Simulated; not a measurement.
# Cl on the 1x1 (100) surface of rock-salt TiC (cut with top plane C + Ti), one in a 2x2 cell, started at the site 'top C'

Level of theory: PBE (plane waves to 420 eV, PAW).

Model: 33-atom slab, 6.6 Å thick at the start under the adsorbate (thin: gaps and levels are the slab's own), 5x5x1 mesh, Fermi-Dirac 0.1 eV, dipole correction, 16 atoms held, the rest relaxed; start symmetry kept, larger cells not searched; no spin, no spin-orbit, no U, no dispersion correction. At the end it is bonded to the C under it alone; the four nearest Ti, at 3.00 Å, are too far for normal Ti-Cl bonds. In PBE this state lies 0.26 eV over the lowest of the starts that converged ('bridge C-Ti (span 2.2 Å)').

```yaml
adsorption energy against ½ Cl2(g): -0.64 eV
work_function_of_the_top_face: 4.32 eV
change_of_the_work_function: -0.13 eV
change_of_the_step_from_the_bottom_to_the_top_vacuum_level_against_the_clean_slab: -0.11 eV
energy_released_by_relaxation: 0.12 eV
height of the binding atom over the mean of the host atoms within 0.3 Å of the top one: 1.967 Å
nearest_host_atoms_of_the_binding_atom: C at 1.85 Å, Ti at 3.00 Å, Ti at 3.00 Å
largest_move_of_a_host_atom: 0.05 Å
cost: very roughly 7 core-minutes
```

A negative adsorption energy means that the adsorbate is more stable on the surface than in its reference.
